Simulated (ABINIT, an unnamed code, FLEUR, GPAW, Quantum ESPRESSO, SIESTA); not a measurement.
## One structure in several programs: HfMg6Zr (Amm2, 8 atoms in the cell)

Self-consistent single point.

```
CELL_PARAMETERS angstrom
      5.10077     0.00000     0.00000
      0.00000     3.03281     5.81689
      0.00000    -3.03281     5.81689
ATOMIC_POSITIONS crystal
  Mg 0.50000 0.67362 0.17274
  Mg 0.50000 0.17274 0.67362
  Mg 0.00000 0.83079 0.32913
  Mg 0.00000 0.32913 0.83079
  Mg 0.00000 0.32586 0.32586
  Mg 0.00000 0.82352 0.82352
  Zr 0.50000 0.17230 0.17230
  Hf 0.50000 0.67204 0.67204
```

All programs got the same cell, k-point mesh and kind of occupations (in the unnamed code's words: kpoints.mp_grid.grid = 3 3 3; scf.occupations.method = gaussian; scf.occupations.width = 0.1 eV); potentials, basis and cutoffs are each program's usual ones.

```csv
code,model,pressure (GPa),largest force (eV/Å),k-points,cutoff
unnamed code,"LDA (PW92), PAW files made with PBE",-3.39,0.096,8,default
GPAW,"LDA (Perdew-Wang 92), GPAW PAW datasets LDA (gpaw-data 1.0.1)",-3.37,0.096,8,850 eV
FLEUR,"LDA (Vosko-Wilk-Nusair), all-electron FLAPW (FLEUR), scalar-relativistic valence",–,0.096,8,Kmax 3.8 1/bohr
ABINIT,"LDA (PW92), PAW (JTH v2.0 LDA PAW)",-3.53,0.099,8,20 Ha
SIESTA,"LDA PW92, numerical atomic orbitals DZP, PseudoDojo LDA standard norm-conserving potentials (rewritten from UPF to PSML)",-1.44,0.095,14,grid 400 Ry
Quantum ESPRESSO,"LDA (PZ), GBRV 1.5 ultrasoft (LDA) pseudopotentials",-3.44,0.093,8,40 Ry
```

Size of the force on each atom (eV/Å): Sizes of forces hide their directions.

```tsv
code	Mg1	Mg2	Mg3	Mg4	Mg5	Mg6	Zr7	Hf8
unnamed code	0.017	0.017	0.096	0.096	0.078	0.053	0.044	0.046
GPAW	0.017	0.017	0.096	0.096	0.081	0.049	0.044	0.046
FLEUR	0.017	0.017	0.096	0.096	0.078	0.052	0.044	0.045
ABINIT	0.016	0.016	0.099	0.099	0.080	0.055	0.046	0.045
SIESTA	0.067	0.067	0.086	0.086	0.095	0.094	0.061	0.018
Quantum ESPRESSO	0.017	0.017	0.093	0.093	0.080	0.046	0.046	0.045
```

A dash marks a value that a program does not give, or that is left out as unsure.

The spread over the programs that give each value: pressure within 2.09 GPa; largest force within 0.006 eV/Å.

The starting cell comes from a database of computed structures (which also holds hypothetical and non-ambient phases and stackings), without a prior relaxation at this level. On the unnamed code's run: Spin-orbit coupling is off. In the base run, with a pressure of about -3 GPa the cell is away from its equilibrium volume at this level. Without a gap this mesh is coarse (it stands for a supercell whose shortest vector is 15 Å).

Problem. Why do the programs differ, and what cannot be compared?

Solution. Differences of this kind can come from the potentials, where these differ, and from what each basis and cutoff leave unconverged. The valence holds different numbers of electrons (unnamed code 98, GPAW 84, FLEUR 98, ABINIT 84, SIESTA 84, Quantum ESPRESSO 84). The zero of total energies and Fermi levels follows the potentials and each program's conventions, so they are not compared here. SIESTA uses small atom-centred bases, whose incompleteness enters pressures, forces and empty levels differently from a plane-wave cutoff. FLEUR treats all electrons, but the usual bases taken here (sphere radii, linearisation, local orbitals, empty states) were not tested for convergence, so the values are no reference for the others. The unnamed code's pressure is given at a fixed set of plane waves, as the other plane-wave codes print theirs. The same LDA comes in different parametrisations, which differ slightly. The programs reduce the same mesh by symmetry to different extents, which changes the work and not the result. In the pressure, SIESTA (by 1.97) lies more than 1 GPa from the median of the plane-wave programs.

The shared mesh is coarse (it stands for a supercell whose shortest vector is 15 Å), so the values are not converged in it.

Left out of this page: CP2K (unsound by tests on forces, stress, charge or solver warnings); Elk (not drawn, or without a comparable value).

Keys are those of the unnamed code.
